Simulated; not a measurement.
Input and output of a self-consistent single point for a (001) slab of ZrB2 (cut from a parent of space group no. 191; 6 atoms in the cell) (unnamed code).

Level of theory: PBE (plane waves, PAW; the unnamed code).

The change in words: atoms moved at random. Reference geometry:
```yaml
crystal:
  lattice:
    - [3.17000, 0.00000, 0.00000]
    - [-1.58500, 2.74530, 0.00000]
    - [0.00000, 0.00000, 17.29500]
  atoms:
    - { symbol: Zr, position: [0.00000, 0.00000, 0.44897] }
    - { symbol: Zr, position: [0.00000, 0.00000, 0.65308] }
    - { symbol: B, position: [0.66667, 0.33333, 0.34692] }
    - { symbol: B, position: [0.33333, 0.66667, 0.34692] }
    - { symbol: B, position: [0.66667, 0.33333, 0.55103] }
    - { symbol: B, position: [0.33333, 0.66667, 0.55103] }
```

Reference input (self-consistent single point, DFT, PBE, plane waves, default PAW files): basis.ecutwfc = 30.9 Ry; kpoints.mp_grid.grid = 10 10 1; hamiltonian.xc = pbe; hamiltonian.pseudopotentials = {kind: paw} (the program's default PAW files); scf.occupations.method = fermi_dirac; scf.occupations.width = 0.0073 Ry. This run's input differs from it in these lines:

Unnamed-code input:
```diff
@@ -7,8 +7,8 @@
   atoms:
-    - { symbol: Zr, position: [0.000000, 0.000000, 0.448974] }
-    - { symbol: Zr, position: [0.000000, 0.000000, 0.653079] }
-    - { symbol: B, position: [0.666667, 0.333333, 0.346921] }
-    - { symbol: B, position: [0.333333, 0.666667, 0.346921] }
-    - { symbol: B, position: [0.666667, 0.333333, 0.551026] }
-    - { symbol: B, position: [0.333333, 0.666667, 0.551026] }
+    - { symbol: Zr, position: [-0.014934, -0.032538, 0.446211] }
+    - { symbol: Zr, position: [0.015537, 0.016075, 0.654780] }
+    - { symbol: B, position: [0.658575, 0.341922, 0.351653] }
+    - { symbol: B, position: [0.340741, 0.674271, 0.345225] }
+    - { symbol: B, position: [0.678492, 0.337831, 0.550177] }
+    - { symbol: B, position: [0.321589, 0.662439, 0.549901] }
 basis:
```

Output (repeated stretches shortened):

```
SCF iter   1: F=—  HF=-8993.287317 eV  |F-HF|=—  |Δ(HF+E_count)|=         —  Δρ=1.26e-2  dr2=7.84e0  ethr=1.77e-3  ⟨swp⟩=7.0  Hψ=6847  notcnv=0
all-band conjugate gradients solve this SCF's bands
preconditioner: auto → LDOS
SCF iter   2: F=—  HF=-8993.091115 eV  |F-HF|=—  |Δ(HF+E_count)|=   1.96e-1  Δρ=6.93e-3  dr2=1.82e0  ethr=1.77e-3  ⟨swp⟩=2.2  Hψ=1988  notcnv=0
   [... lines left out ...]
SCF iter   6: F=—  HF=-8993.058295 eV  |F-HF|=—  |Δ(HF+E_count)|=   3.98e-5  Δρ=5.38e-5  dr2=3.57e-5  ethr=5.78e-6  ⟨swp⟩=1.8  Hψ=1417  notcnv=0
SCF iter   7: F=—  HF=-8993.058221 eV  |F-HF|=—  |Δ(HF+E_count)|=   7.49e-5  Δρ=3.03e-5  dr2=1.07e-5  ethr=9.92e-8  ⟨swp⟩=2.9  Hψ=2120  notcnv=0
SCF iter   8: F=—  HF=-8993.058220 eV  |F-HF|=—  |Δ(HF+E_count)|=   2.77e-7  Δρ=1.10e-5  dr2=1.89e-6  ethr=2.98e-8  ⟨swp⟩=1.4  Hψ=1436  notcnv=0
SCF iter   9: F=-8993.058220 eV  HF=-8993.058220 eV  |F-HF|=3.42e-8  |Δ(HF+E_count)|=   1.53e-8  Δρ=2.33e-6  dr2=4.03e-8  ethr=2.78e-10  ⟨swp⟩=6.5  Hψ=6916  notcnv=0
SCF 1 converged in 9 iterations: F = -8993.058220 eV  dr2 = 4.03e-8
Free energy (F): -8993.058220 eV
Internal energy: -8992.920711 eV  (E = F + TS)
E sigma→0 (E₀):  -8992.989466 eV
Entropy (-TS):   -0.137509 eV (-22.918 meV/atom)
Fermi energy:    3.398155 eV
--- Forces (eV/Å), atoms counted from 1 ---
  atom   1  Zr    -0.15534775     1.47330341    -0.21520293
  atom   2  Zr    -0.13793860    -0.28231126    -1.00813534
  atom   3  B      0.40466368    -0.55231866    -0.63857049
  atom   4  B     -0.28048062    -0.32270180     0.87736872
  atom   5  B     -0.64332743    -0.46764631     0.51747360
  atom   6  B      0.81244017     0.15166023     0.46689959
--- Stress (GPa, compression-positive) ---
       -2.355105       0.542507      -0.393091
        0.542507      -2.053773      -0.128118
       -0.393091      -0.128118      -2.524549
  P = ⅓ Tr σ = -2.3111 GPa (-23.111 kbar)
  The stress holds the Pulay correction. Without it, at fixed plane waves, as pw.x and ABINIT print it: P = -2.3850 GPa
```

The run converged in 9 iterations. Against the reference run the free energy rises by 25.0 meV/atom and the largest force goes from 0.975 to 1.497 eV/Å.

The starting cell has typed, rounded lattice constants, without a prior relaxation at this level. The slab is cut from that crystal, and its faces are unrelaxed. For this run, on top of that: atoms moved at random. Spin polarisation is off, though cut faces can carry moments; the slab shows no gap. The two faces of this cut differ, and no dipole correction was used. Forces in this geometry exceed 1 eV/Å.
